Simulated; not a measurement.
**Amorphous Sn12As12Te36**

It comes from a melt-quench run on a machine-learned potential (CHGNet), relaxed afterwards by DFT. The hot cell started wider than the set density and was brought back towards it in steps. It is the lowest in DFT energy of 3 quenches. It is a model cell: composition and starting density were chosen by hand, and all elements were melted together. The geometry includes D3(BJ) dispersion.

Level of theory: PBE-D3(BJ), scalar-relativistic without spin-orbit coupling, PAW (unnamed code default set, large-core Te) (plane waves to 420 eV). Geometry, pressure, stress and energy are those of the PBE run. Its sampling: a 2×2×2 Γ-centred mesh; Fermi-Dirac width 0.05 eV; no spin polarisation. The levels at the Fermi energy are partly filled. A closed spacing in one fast-quenched cell at PBE doesn't show the material to be a metal.

The number of atoms in the cell is 60, the density (volume relaxed, with D3(BJ)) comes out as 6.54 g/cm³ and the volume per atom comes out as 197.7 bohr³. The pressure on a 2×2×2 Γ-centred mesh comes out as 3.1 kbar. The largest force and stress component on that mesh (the relaxation ran on one k-point at (1/4, 1/4, 1/4)) is 0.25 eV/Å and 0.6 GPa and the energy relative to Te3As2 (C2/m) + SnTe (Fm-3m) + trigonal Te (lowest mix at this level among the phases computed, not always the ambient ones) comes out as 0.141 eV/atom. The gap on a 2×2×2 Γ-centred mesh (PBE) is within the smearing (under twice its width).

Neighbours within Sn-Sn 3.34 Å, Sn-As 3.06 Å, Sn-Te 3.42 Å, As-As 2.92 Å, As-Te 3.14 Å, Te-Te 3.31 Å count as bonded.

- Mean coordination of Sn = 5.58 (5 with 5, 7 with 6)
- Mean coordination of As = 4.08 (3 with 3, 5 with 4, 4 with 5)
- Mean coordination of Te = 3.67 (3 with 2, 12 with 3, 15 with 4, 6 with 5)
- Mean Sn-Te bond = 3.118 Å (spread 0.133 Å, 62 counted)
- Mean Te-Te bond = 3.070 Å (spread 0.122 Å, 20 counted)

Its density started from a set value of 6.00 g/cm³. The quench (nominally 99 K/ps over its main leg) was far faster than any real one, so the model tends to hold more defects than a real film. A cell of this size samples the disorder only roughly. Volume and shape were free in the relaxation. Stress components on the final sampling reach 0.6 GPa. On a 2×2×2 Γ-centred mesh force components of up to 0.25 eV/Å stay, since the relaxation ran on one k-point at (1/4, 1/4, 1/4).
